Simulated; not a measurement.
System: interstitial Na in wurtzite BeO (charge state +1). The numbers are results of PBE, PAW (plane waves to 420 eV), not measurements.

Settings: 72 host sites, the relaxed PBE lattice, the Γ point alone, smearing 0.01 eV, spin-restricted, no image-charge correction. No zero-point or tunnelling terms. The charge state is imposed; whether it is stable for some Fermi level was not computed. Sites that were not tried may lie lower.

Barriers: single points on a 2×2×2 k-point mesh shifted by half a step along c at the bands' geometries (they differ from the bands' own by up to 0.10 eV, and are uncertain by about as much).

The step: Na moves alone to another site (a rearrangement that moves the defect's centre by under 1 Å). Atoms about the jump, Cartesian Å from the middle of the jump, before and after:

```json
[
 {"atom": "Na1", "x0": "0.96", "y0": "0.00", "z0": "0.00", "x1": "-0.96", "y1": "0.00", "z1": "0.00"},
 {"atom": "O2", "x0": "-0.04", "y0": "-0.58", "z0": "1.52", "x1": "0.04", "y1": "-0.58", "z1": "1.52"},
 {"atom": "Be3", "x0": "-0.05", "y0": "-0.58", "z0": "-1.72", "x1": "0.05", "y1": "-0.58", "z1": "-1.72"},
 {"atom": "O4", "x0": "-0.01", "y0": "1.08", "z0": "-1.40", "x1": "0.01", "y1": "1.08", "z1": "-1.40"},
 {"atom": "O5", "x0": "-1.35", "y0": "-1.34", "z0": "-1.32", "x1": "-1.41", "y1": "-1.38", "z1": "-1.40"},
 {"atom": "O6", "x0": "1.41", "y0": "-1.38", "z0": "-1.40", "x1": "1.35", "y1": "-1.34", "z1": "-1.32"},
 {"atom": "Be7", "x0": "-0.06", "y0": "1.11", "z0": "1.65", "x1": "0.06", "y1": "1.11", "z1": "1.65"},
 {"atom": "Be8", "x0": "-1.42", "y0": "-1.38", "z0": "1.54", "x1": "-1.41", "y1": "-1.45", "z1": "1.65"},
 {"atom": "Be9", "x0": "1.42", "y0": "-1.45", "z0": "1.65", "x1": "1.42", "y1": "-1.38", "z1": "1.54"},
 {"atom": "Be10", "x0": "-1.36", "y0": "1.80", "z0": "-0.76", "x1": "-1.38", "y1": "1.93", "z1": "-0.83"},
 {"atom": "Be11", "x0": "1.38", "y0": "1.93", "z0": "-0.83", "x1": "1.36", "y1": "1.80", "z1": "-0.76"},
 {"atom": "O12", "x0": "-1.35", "y0": "1.79", "z0": "0.93", "x1": "-1.34", "y1": "1.81", "z1": "0.94"},
 {"atom": "O13", "x0": "1.34", "y0": "1.81", "z0": "0.94", "x1": "1.35", "y1": "1.79", "z1": "0.93"},
 {"atom": "Be14", "x0": "-2.67", "y0": "-0.55", "z0": "-0.74", "x1": "-2.84", "y1": "-0.60", "z1": "-0.83"},
 {"atom": "Be15", "x0": "2.84", "y0": "-0.60", "z0": "-0.83", "x1": "2.67", "y1": "-0.55", "z1": "-0.74"},
 {"atom": "O16", "x0": "-2.71", "y0": "-0.56", "z0": "0.93", "x1": "-2.72", "y1": "-0.58", "z1": "0.94"},
 {"atom": "O17", "x0": "2.72", "y0": "-0.58", "z0": "0.94", "x1": "2.71", "y1": "-0.56", "z1": "0.93"},
 {"atom": "Be18", "x0": "-1.32", "y0": "-2.87", "z0": "-0.74", "x1": "-1.36", "y1": "-2.91", "z1": "-0.76"},
 {"atom": "Be19", "x0": "1.36", "y0": "-2.91", "z0": "-0.76", "x1": "1.32", "y1": "-2.87", "z1": "-0.74"},
 {"atom": "O20", "x0": "-1.36", "y0": "-2.90", "z0": "0.93", "x1": "-1.35", "y1": "-2.90", "z1": "0.93"},
 {"atom": "O21", "x0": "1.35", "y0": "-2.90", "z0": "0.93", "x1": "1.36", "y1": "-2.90", "z1": "0.93"},
 {"atom": "O22", "x0": "-2.71", "y0": "1.01", "z0": "-1.26", "x1": "-2.70", "y1": "1.00", "z1": "-1.26"},
 {"atom": "O23", "x0": "2.70", "y0": "1.00", "z0": "-1.26", "x1": "2.71", "y1": "1.01", "z1": "-1.26"},
 {"atom": "O24", "x0": "-0.01", "y0": "-0.56", "z0": "-3.31", "x1": "0.01", "y1": "-0.56", "z1": "-3.31"},
 {"atom": "Be25", "x0": "-2.71", "y0": "1.00", "z0": "1.46", "x1": "-2.74", "y1": "1.03", "z1": "1.49"},
 {"atom": "Be26", "x0": "2.74", "y0": "1.03", "z0": "1.49", "x1": "2.71", "y1": "1.00", "z1": "1.46"},
 {"atom": "Be27", "x0": "-0.01", "y0": "1.10", "z0": "-3.07", "x1": "0.01", "y1": "1.10", "z1": "-3.07"},
 {"atom": "Be28", "x0": "-0.03", "y0": "-0.57", "z0": "3.20", "x1": "0.03", "y1": "-0.57", "z1": "3.20"},
 {"atom": "O29", "x0": "0.01", "y0": "-3.69", "z0": "-1.26", "x1": "-0.01", "y1": "-3.69", "z1": "-1.26"},
 {"atom": "Be30", "x0": "-1.43", "y0": "-1.38", "z0": "-3.07", "x1": "-1.43", "y1": "-1.39", "z1": "-3.07"},
 {"atom": "Be31", "x0": "1.43", "y0": "-1.39", "z0": "-3.07", "x1": "1.43", "y1": "-1.38", "z1": "-3.07"}
]
```

Q: Give the saddle-point geometry and the barrier.

A: 
```csv
atom,x,y,z
Na1,0.00,-0.37,-0.07
O2,0.00,-0.57,1.74
Be3,0.00,-0.55,-1.93
O4,0.00,1.08,-1.48
O5,-1.36,-1.32,-1.42
O6,1.36,-1.32,-1.42
Be7,0.00,1.11,1.70
Be8,-1.43,-1.39,1.67
Be9,1.43,-1.39,1.67
Be10,-1.36,1.83,-0.79
Be11,1.36,1.83,-0.79
O12,-1.32,1.76,0.92
O13,1.32,1.76,0.92
Be14,-2.71,-0.54,-0.77
Be15,2.72,-0.54,-0.77
O16,-2.67,-0.56,0.92
O17,2.67,-0.56,0.92
Be18,-1.35,-2.88,-0.77
Be19,1.35,-2.88,-0.77
O20,-1.35,-2.86,0.93
O21,1.35,-2.86,0.93
O22,-2.71,1.03,-1.27
O23,2.71,1.03,-1.27
O24,0.00,-0.55,-3.46
Be25,-2.70,1.01,1.45
Be26,2.71,1.01,1.45
Be27,0.00,1.17,-3.13
Be28,0.00,-0.56,3.39
O29,0.00,-3.67,-1.27
Be30,-1.47,-1.39,-3.12
Be31,1.48,-1.39,-3.12
```
It lies 0.52 eV above the start and 0.52 eV above the end. The check of the saddle point's order was inconclusive, and it lies on a symmetry element of the cell, where a band can be held.
